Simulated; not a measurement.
```yaml
crystal:
  lattice:
    - [16.00000, 0.00000, 0.00000]
    - [0.00000, 17.00000, 0.00000]
    - [0.00000, 0.00000, 6.34854]
  atoms:
    - { symbol: Pd, position: [0.35353, 0.42041, 0.00001] }
    - { symbol: Pd, position: [0.35353, 0.57959, 0.00001] }
    - { symbol: Pd, position: [0.39877, 0.50000, 0.33889] }
    - { symbol: Pd, position: [0.44939, 0.41749, 0.66112] }
    - { symbol: Pd, position: [0.44939, 0.58251, 0.66112] }
    - { symbol: Pd, position: [0.50000, 0.34082, 0.00000] }
    - { symbol: Pd, position: [0.50000, 0.50000, 0.00000] }
    - { symbol: Pd, position: [0.50000, 0.65918, 0.00000] }
    - { symbol: Pd, position: [0.55061, 0.41749, 0.33888] }
    - { symbol: Pd, position: [0.55061, 0.58251, 0.33888] }
    - { symbol: Pd, position: [0.60123, 0.50000, 0.66111] }
    - { symbol: Pd, position: [0.64647, 0.42041, 0.99999] }
    - { symbol: Pd, position: [0.64647, 0.57959, 0.99999] }
```

The numbers are results of PBE (plane waves to 420 eV, PAW), not measurements. Mesh 1×1×10. No spin polarisation, so a magnetic state wasn't tested. One-dimensional cell, images about 11 Å apart. A model structure. Symmetry and one short period hold its shape; lower forms weren't sought. Buckling under compression is shut out by symmetry and the short period.

Task: Say what this body is, and give its properties.

Result: Bare Pd wire along [111], 13 atoms a period. An idealised model, cut from the bulk lattice.
| Property | Value |
|---|---|
| largest distance between nuclei across the axis | 5.41 Å |
| energy over the bulk Pd | +1115 meV/atom |
| PBE gap | none (under 0.01 eV) |
| work function (PBE) | 4.81 eV |
| axial stiffness dF/dε | 42 nN |
